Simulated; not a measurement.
The reference is AlP in the zinc blende structure (space group F-43m, No. 216; a = 5.479 Å). Axes: x, y, z lie along the cube axes.

Computed with Kohn–Sham DFT with the r2SCAN functional, run with PAW and 500 eV plane waves, no spin-orbit coupling.

A first run, uniaxial strain ε_zz = +0.81 %, gives secant values C11 ≈ 140 GPa and C12 ≈ 65 GPa from its stress. A second run applies biaxial strain +1.86 %, plane normal [001], relaxed out of plane.

**Question.** What does linear elasticity predict for −ε⊥/ε∥ in the second run, and what does the run give?

**Answer.** Linear elasticity: 2 C12/C11 = 0.93. The run gives 1.00; any difference comes from nonlinear terms at these strains and numerical noise.

No phonon test of stability was made.
